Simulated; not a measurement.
Input and output of a self-consistent single point for SnO2 (Cmm2, 6 atoms in the cell) (unnamed code).

Method: PBE (plane waves, PAW; the unnamed code).

```
CELL_PARAMETERS angstrom
      4.72578     0.00000     0.00000
      0.00000     4.72578     0.00000
      0.00000     0.00000     3.18043
ATOMIC_POSITIONS crystal
  Sn 0.00000 0.00000 0.01572
  Sn 0.50000 0.50000 0.50000
  O  0.30700 0.30700 0.00000
  O  0.80700 0.19300 0.50000
  O  0.19300 0.80700 0.50000
  O  0.69300 0.69300 0.00000
```

Reference input (self-consistent single point, DFT, PBE, plane waves, default PAW files): basis.ecutwfc = 420 eV; kpoints.mp_grid.grid = 5 5 8; hamiltonian.xc = pbe; hamiltonian.pseudopotentials = {kind: paw} (the program's default PAW files); scf.occupations.method = fermi_dirac; scf.occupations.width = 0.01 eV. This run's input differs from it in these lines:

Unnamed-code input:
```diff
@@ -16,3 +16,4 @@
   mp_grid:
-    grid: [5, 5, 8]
+    grid: [14, 14, 20]
+    shift: [0.5, 0.5, 0.5]
 hamiltonian:
```

Output, abridged:

```
SCF iter   1: F=—  HF=-14317.773433 eV  |F-HF|=—  |Δ(HF+E_count)|=         —  Δρ=1.11e-3  dr2=2.60e-4  ethr=1.77e-3  ⟨swp⟩=6.3  Hψ=79863  notcnv=0
all-band conjugate gradients solve this SCF's bands
preconditioner: auto → Resta (q_TF=auto, 2.590 Å⁻¹)
SCF iter   2: F=—  HF=-14317.775140 eV  |F-HF|=—  |Δ(HF+E_count)|=   1.71e-3  Δρ=5.97e-4  dr2=7.74e-5  ethr=5.00e-7  ⟨swp⟩=3.0  Hψ=43119  notcnv=0  defer=827
SCF iter   3: F=—  HF=-14317.775402 eV  |F-HF|=—  |Δ(HF+E_count)|=   2.62e-4  Δρ=1.83e-4  dr2=1.82e-5  ethr=1.49e-7  ⟨swp⟩=2.6  Hψ=30945  notcnv=0  defer=827
SCF iter   4: F=—  HF=-14317.775409 eV  |F-HF|=—  |Δ(HF+E_count)|=   6.12e-6  Δρ=4.96e-5  dr2=8.02e-7  ethr=3.50e-8  ⟨swp⟩=2.0  Hψ=24102  notcnv=0  defer=827
SCF iter   5: F=—  HF=-14317.775409 eV  |F-HF|=—  |Δ(HF+E_count)|=   8.98e-7  Δρ=1.98e-5  dr2=1.41e-7  ethr=1.54e-9  ⟨swp⟩=2.0  Hψ=30261  notcnv=0  defer=827
SCF iter   6: F=-14317.775410 eV  HF=-14317.775410 eV  |F-HF|=1.08e-9  |Δ(HF+E_count)|=   3.29e-7  Δρ=6.36e-6  dr2=2.06e-8  ethr=1.92e-10  ⟨swp⟩=8.8  Hψ=76529  notcnv=0
SCF 1 converged in 6 iterations: F = -14317.775410 eV  dr2 = 2.06e-8
Free energy (F): -14317.775410 eV
Internal energy: -14317.775410 eV  (E = F + TS)
E sigma→0 (E₀):  -14317.775410 eV
Fermi energy:    10.364101 eV
--- Forces (eV/Å), atoms counted from 1 ---
  atom   1  Sn     0.00000000     0.00000000    -1.12607967
  atom   2  Sn     0.00000000    -0.00000000     0.01138828
  atom   3  O     -0.20616140    -0.20616140     0.01127186
  atom   4  O     -0.24751410     0.24751410     0.54607277
  atom   5  O      0.24751410    -0.24751410     0.54607277
  atom   6  O      0.20616140     0.20616140     0.01127186
--- Stress (GPa, compression-positive) ---
       11.792192      -0.213876      -0.000000
       -0.213876      11.792192       0.000000
       -0.000000       0.000000      15.198083
  P = ⅓ Tr σ = 12.9275 GPa (129.275 kbar)
  The stress holds the Pulay correction. Without it, at fixed plane waves, as pw.x and ABINIT print it: P = 12.0795 GPa
```

The run converged in 6 iterations. Against the reference run the free energy hardly moves (within 1 meV/atom), the pressure stays at 12.93 GPa, the largest force stays at 1.126 eV/Å and the gap on the mesh goes from 1.361 to 1.503 eV.

The starting cell has typed, rounded lattice constants, without a prior relaxation at this level. Its lattice was rescaled by up to half a per cent. One atom was moved a little off its site on purpose. Forces in this geometry exceed 1 eV/Å. The unnamed code's pressure includes its estimate of the finite-basis (Pulay) stress. Without the estimate this run gives 12.08 GPa. The larger gap on the denser mesh is an artefact of the shift: the shifted mesh misses Γ, where the reference mesh has both band edges and finds 1.361 eV.

Cost on one core of a shared machine: roughly 90 s.
